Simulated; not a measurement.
## Response to strain in Li2Se

Base system: Li₂Se in the anti-fluorite structure (space group Fm-3m, No. 225).

```xyz
3
Lattice="0.0000 3.0031 3.0031 3.0031 0.0000 3.0031 3.0031 3.0031 0.0000" Properties=species:S:1:pos:R:3 pbc="T T T"
Li     1.5016     1.5016     1.5016
Li     4.5047     4.5047     4.5047
Se     0.0000     0.0000     0.0000
```

Cartesian axes are those of the cell as printed.

Strains are applied to the cell and any free atomic positions relax; under biaxial strain the out-of-plane vector relaxes too.

All numbers come from plane-wave PAW DFT at the PBE level (unnamed code 420 eV), without spin-orbit coupling.

```tsv
biaxial strain, plane normal [111], relaxed out of plane (%)	out-of-plane strain (%)
0	0.00
0.42	-0.19
0.83	?
1.25	-0.53
1.67	-0.71
2.08	-0.89
2.5	-1.05
```

Problem. Fit ε⊥ = −νε + γε² (strains in %) to the rows shown and predict the withheld row.

Solution. Least squares on the printed values gives ν = 0.44 (the biaxial Poisson response) and γ = 0.006 (largest residual 0.01 %); this predicts -0.36 %, and the run gives -0.35 %, in agreement.

Stability against distortions was not tested.
